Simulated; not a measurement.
Start from a hypothetical hexagonal AlB₂-type form of CoSi₂ (space group P6/mmm, No. 191; a = 4.1196 Å, c = 2.4791 Å; relaxed with 0.1 eV smearing). Axes: x lies along a and z along c of the hexagonal cell.

All numbers come from Kohn–Sham DFT with the PBEsol functional, run with PAW and 420 eV plane waves, no spin-orbit coupling.

It is then changed as follows: the cell is compressed by 5.72 % along x with no lateral relaxation; the atoms relax in the strained cell.

Stress of the strained cell less that of the base (GPa, compression positive):
```
    9.8     0.0     0.0
    0.0    16.3     0.0
    0.0     0.0     7.0
```

**Question.** Which secant stiffness values (nonlinear terms included at this strain) does this give?

**Answer.** With tension counted positive, σ_ii/ε with ε = -0.0572: C11 ≈ 170 GPa, C12 ≈ 290 GPa and C13 ≈ 120 GPa. A stable hexagonal crystal needs C11 > C12 at small strain, so the reversed order here points to a cell held by its symmetry and unstable to in-plane shear: the strained cell would gain energy by shrinking further along x while growing along y.

As a check, the harmonic strain energy ½ V₀ σ:ε is 21 meV/atom; the computed energy rise is 19 meV/atom.

Relaxations keep the symmetry of their start, so a distortion to a lower symmetry or another phase is not found. Real CoSi₂ is cubic (fluorite type), so these values are not those of the known material. No spin polarisation for CoSi2.
